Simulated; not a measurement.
A structure of (BaTiO3)2/(CaTiO3)8 cubic perovskite (001) superlattice on BaTiO3 (BaTiO3 and CaTiO3 held in this type, which need not be the stable form; untilted and non-polar, as the cell's symmetry holds it, where a distortion can lie lower) off equilibrium:

```
CELL_PARAMETERS angstrom
      4.01929     0.00000     0.00000
      0.00000     4.01929     0.00000
      0.00000     0.00000    38.16335
ATOMIC_POSITIONS crystal
  Ba 0.00000 0.00000 0.00000
  O  0.50000 0.50000 0.00000
  Ti 0.50000 0.50000 0.05266
  O  0.50000 0.00000 0.05266
  O  0.00000 0.50000 0.05266
  Ba 0.00000 0.00000 0.10532
  O  0.50000 0.50000 0.10532
  Ti 0.50000 0.50000 0.15798
  O  0.50000 0.00000 0.15798
  O  0.00000 0.50000 0.15798
  Ca 0.00000 0.00000 0.20731
  O  0.50000 0.50000 0.20731
  Ti 0.50000 0.50000 0.25665
  O  0.50000 0.00000 0.25665
  O  0.00000 0.50000 0.25665
  Ca 0.00000 0.00000 0.30598
  O  0.50000 0.50000 0.30598
  Ti 0.50000 0.50000 0.35532
  O  0.50000 0.00000 0.35532
  O  0.00000 0.50000 0.35532
  Ca 0.00000 0.00000 0.40465
  O  0.50000 0.50000 0.40465
  Ti 0.50000 0.50000 0.45399
  O  0.50000 0.00000 0.45399
  O  0.00000 0.50000 0.45399
  Ca 0.00000 0.00000 0.50332
  O  0.50000 0.50000 0.50332
  Ti 0.50000 0.50000 0.55266
  O  0.50000 0.00000 0.55266
  O  0.00000 0.50000 0.55266
  Ca 0.00000 0.00000 0.60199
  O  0.50000 0.50000 0.60199
  Ti 0.50000 0.50000 0.65133
  O  0.50000 0.00000 0.65133
  O  0.00000 0.50000 0.65133
  Ca 0.00000 0.00000 0.70066
  O  0.50000 0.50000 0.70066
  Ti 0.50000 0.50000 0.75000
  O  0.50000 0.00000 0.75000
  O  0.00000 0.50000 0.75000
  Ca 0.00000 0.00000 0.79934
  O  0.50000 0.50000 0.79934
  Ti 0.50000 0.50000 0.84867
  O  0.50000 0.00000 0.84867
  O  0.00000 0.50000 0.84867
  Ca 0.00000 0.00000 0.89801
  O  0.50000 0.50000 0.89801
  Ti 0.50000 0.50000 0.94734
  O  0.50000 0.00000 0.94734
  O  0.00000 0.50000 0.94734
```

These are PBE (plane waves to 420 eV, PAW) values and carry that method's errors. Spin–orbit coupling is left out; the runs are not spin-polarised. Its k-point mesh 6×6×1, Fermi–Dirac width 0.01 eV.

Problem. What forces act on the atoms (eV/Å, in the order given), and what is the pressure?

Solution. 
| atom | Fx | Fy | Fz |
|---|---|---|---|
| Ba1 | 0.000 | 0.000 | 0.065 |
| O2 | 0.000 | 0.000 | 0.179 |
| Ti3 | 0.000 | 0.000 | 0.000 |
| O4 | 0.000 | 0.000 | 0.000 |
| O5 | 0.000 | 0.000 | 0.000 |
| Ba6 | 0.000 | 0.000 | -0.065 |
| O7 | 0.000 | 0.000 | -0.179 |
| Ti8 | 0.000 | 0.000 | -0.749 |
| O9 | 0.000 | 0.000 | 0.422 |
| O10 | 0.000 | 0.000 | 0.422 |
| Ca11 | 0.000 | 0.000 | -0.089 |
| O12 | 0.000 | 0.000 | -0.250 |
| Ti13 | 0.000 | 0.000 | 0.017 |
| O14 | 0.000 | 0.000 | 0.007 |
| O15 | 0.000 | 0.000 | 0.007 |
| Ca16 | 0.000 | 0.000 | -0.006 |
| O17 | 0.000 | 0.000 | -0.016 |
| Ti18 | 0.000 | 0.000 | 0.001 |
| O19 | 0.000 | 0.000 | 0.001 |
| O20 | 0.000 | 0.000 | 0.001 |
| Ca21 | 0.000 | 0.000 | 0.000 |
| O22 | 0.000 | 0.000 | -0.001 |
| Ti23 | 0.000 | 0.000 | 0.000 |
| O24 | 0.000 | 0.000 | 0.000 |
| O25 | 0.000 | 0.000 | 0.000 |
| Ca26 | 0.000 | 0.000 | 0.000 |
| O27 | 0.000 | 0.000 | 0.000 |
| Ti28 | 0.000 | 0.000 | 0.000 |
| O29 | 0.000 | 0.000 | 0.000 |
| O30 | 0.000 | 0.000 | 0.000 |
| Ca31 | 0.000 | 0.000 | 0.000 |
| O32 | 0.000 | 0.000 | 0.000 |
| Ti33 | 0.000 | 0.000 | 0.000 |
| O34 | 0.000 | 0.000 | 0.000 |
| O35 | 0.000 | 0.000 | 0.000 |
| Ca36 | 0.000 | 0.000 | 0.000 |
| O37 | 0.000 | 0.000 | 0.001 |
| Ti38 | 0.000 | 0.000 | -0.001 |
| O39 | 0.000 | 0.000 | -0.001 |
| O40 | 0.000 | 0.000 | -0.001 |
| Ca41 | 0.000 | 0.000 | 0.006 |
| O42 | 0.000 | 0.000 | 0.016 |
| Ti43 | 0.000 | 0.000 | -0.017 |
| O44 | 0.000 | 0.000 | -0.007 |
| O45 | 0.000 | 0.000 | -0.007 |
| Ca46 | 0.000 | 0.000 | 0.089 |
| O47 | 0.000 | 0.000 | 0.250 |
| Ti48 | 0.000 | 0.000 | 0.749 |
| O49 | 0.000 | 0.000 | -0.422 |
| O50 | 0.000 | 0.000 | -0.422 |

Pressure: -4.14 GPa.
